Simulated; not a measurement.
Subject: the energy of configuration A over configuration B. The value is E(A) − E(B).

Cell A: a slab of composition Co3Si18H built on Si (diamond, Fd-3m) (111), with 13 atoms on that crystal's sites, 22 atoms, hexagonal cell of 3.87 Å (13.0 Å²), symmetry P3m1 within 0.02 Å, 27.4 Å thick under 16 Å of vacuum, in-plane vectors held at the crystal's; planes from bottom to top: H | Si × 12 | CoSi | Si × 2 | Co | Si × 2 | Co | Si, its two faces unlike (dipole correction applied); foreign atoms: H bound to 1 Si at 1.50 Å; Co bound to 8 Si at 2.27–2.48 Å; Co bound to 8 Si at 2.27–2.38 Å; Co bound to 7 Si at 2.30–2.37 Å; spin state with PBE: no moments, k-point mesh 9×9×1.
```yaml
crystal:
  lattice:
    - [3.86767, 0.00000, 0.00000]
    - [1.93383, 3.34950, 0.00000]
    - [0.00000, 0.00000, 43.53858]
  atoms:
    - { symbol: H, position: [0.66667, 0.66667, 0.18250] }
    - { symbol: Si, position: [0.66667, 0.66667, 0.21706] }
    - { symbol: Si, position: [0.00000, 0.00000, 0.23455] }
    - { symbol: Si, position: [0.00000, 0.00000, 0.28888] }
    - { symbol: Si, position: [0.33333, 0.33333, 0.30702] }
    - { symbol: Si, position: [0.33333, 0.33333, 0.36140] }
    - { symbol: Si, position: [0.66667, 0.66667, 0.37953] }
    - { symbol: Si, position: [0.66667, 0.66667, 0.43392] }
    - { symbol: Si, position: [0.00000, 0.00000, 0.45206] }
    - { symbol: Si, position: [0.00000, 0.00000, 0.50646] }
    - { symbol: Si, position: [0.33333, 0.33333, 0.52461] }
    - { symbol: Si, position: [0.33333, 0.33333, 0.57880] }
    - { symbol: Si, position: [0.66667, 0.66667, 0.59957] }
    - { symbol: Si, position: [0.00000, 0.00000, 0.64422] }
    - { symbol: Co, position: [0.66667, 0.66667, 0.65345] }
    - { symbol: Si, position: [0.33333, 0.33333, 0.67502] }
    - { symbol: Si, position: [0.66667, 0.66667, 0.71035] }
    - { symbol: Co, position: [0.33333, 0.33333, 0.72711] }
    - { symbol: Si, position: [0.00000, 0.00000, 0.74573] }
    - { symbol: Si, position: [0.33333, 0.33333, 0.78045] }
    - { symbol: Co, position: [0.00000, 0.00000, 0.79845] }
    - { symbol: Si, position: [0.66667, 0.66667, 0.81247] }
```

Cell B: a slab of composition Co3Si18H built on Si (diamond, Fd-3m) (111), with 15 atoms on that crystal's sites, 22 atoms, hexagonal cell of 3.87 Å (13.0 Å²), symmetry P3m1 within 0.02 Å, 27.4 Å thick under 16 Å of vacuum, in-plane vectors held at the crystal's; planes from bottom to top: H | Si × 12 | CoSi | Si × 2 | Co | Si × 2 | Co | Si, its two faces unlike (dipole correction applied); foreign atoms: H bound to 1 Si at 1.50 Å; Co bound to 8 Si at 2.27–2.48 Å; Co bound to 8 Si at 2.27–2.37 Å; Co bound to 7 Si at 2.30–2.36 Å; spin state with PBE: no moments, k-point mesh 9×9×1.
```
CELL_PARAMETERS angstrom
      3.86767     0.00000     0.00000
      1.93383     3.34950     0.00000
      0.00000     0.00000    43.53858
ATOMIC_POSITIONS crystal
  H  0.66667 0.66667 0.18237
  Si 0.66667 0.66667 0.21694
  Si 0.00000 0.00000 0.23442
  Si 0.00000 0.00000 0.28875
  Si 0.33333 0.33333 0.30690
  Si 0.33333 0.33333 0.36128
  Si 0.66667 0.66667 0.37941
  Si 0.66667 0.66667 0.43381
  Si 0.00000 0.00000 0.45194
  Si 0.00000 0.00000 0.50637
  Si 0.33333 0.33333 0.52444
  Si 0.33333 0.33333 0.57888
  Si 0.66667 0.66667 0.60026
  Si 0.33333 0.33333 0.64423
  Co 0.66667 0.66667 0.65369
  Si 0.00000 0.00000 0.67516
  Si 0.66667 0.66667 0.71055
  Co 0.00000 0.00000 0.72719
  Si 0.33333 0.33333 0.74562
  Si 0.00000 0.00000 0.78059
  Co 0.33333 0.33333 0.79840
  Si 0.66667 0.66667 0.81239
```

Plane-wave PAW calculations with the program, its PAW set soft_1, cutoff 420 eV, 500 eV for r2SCAN. The structures are at rest with PBE, within the held lattices; other levels are single points on them. Neutral cells; Fermi-Dirac smearing of at most 0.05 eV in the solids, energies taken to zero width. The lattices are those relaxed with PBE or held as stated, so at other levels the solids can be strained, which adds to the spread. Larger cells are relaxed from a start prepared with the learned potential CHGNet till forces fall under 0.03 eV/Å, which some starts already meet. A dispersion term (D3(BJ), or D4 for r2SCAN) was computed beside these levels and is taken off wherever the name lacks it. Space groups of crystals are read within 0.01 Å. No zero-point or thermal terms. Cells are local rest points, mostly with their start's symmetry. No correction for cell size. Cell A has symmetry P3m1 within 0.02 Å and got no random move, so less symmetric positions, which may lie lower, weren't tried. Cell B has symmetry P3m1 within 0.02 Å and got no random move, so less symmetric positions, which may lie lower, weren't tried.

### Question
Predict the value from r2SCAN.

### Answer
-0.03 eV for A less B, too close to call.

### Question
What do the other levels give, and how wide is the spread?

### Answer
| Functional | value (eV) | less r2SCAN |
|---|---|---|
| PBE | -0.03 | 0.00 |

The levels shown span only 0.00 eV, too little to tell them apart.
